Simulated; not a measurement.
free sheet of monolayer 1H WSe2: W20Se40, 3 atomic planes, area 191 Å², cell height 16.4 Å with vacuum; both faces free, started from the relaxed sheet, in-plane cell fixed at 1.000 times the relaxed lattice. Calculation: PBE, large-core Se (plane waves, PAW). Mean temperature 300 K, 10.5 ps sampled after 3.3 ps of Langevin dynamics; k-points: Γ only; no spin polarisation or spin-orbit coupling.

A denser in-plane k-mesh moves the forces of one frame by 0.02 eV/Å rms. Bonds are counted up to Se-W 2.93 Å; heights count from the centre of mass.

```tsv
plane (from the bottom)	atoms	start height (Å)	mean height (Å)	spread of site heights (Å)	rms motion, normal (Å)	rms motion, in plane (Å)	in-plane shift from the start (Å)	coordination
1	Se20	-1.68	-1.68	0.00	0.08	0.07	0.00	3.0
2	W20	0.00	___	___	___	___	___	___
3	Se20	1.68	___	___	___	___	___	___
```

Q: Some entries are withheld; supply them.

A: 
- 3, mean height (Å): 1.68
- 3, spread of site heights (Å): 0.00
- 3, rms motion, normal (Å): 0.08
- 3, rms motion, in plane (Å): 0.07
- 3, in-plane shift from the start (Å): 0.00
- 3, coordination: 3.0
- 2, mean height (Å): 0.00
- 2, spread of site heights (Å): 0.00
- 2, rms motion, normal (Å): 0.08
- 2, rms motion, in plane (Å): 0.05
- 2, in-plane shift from the start (Å): 0.00
- 2, coordination: 6.0
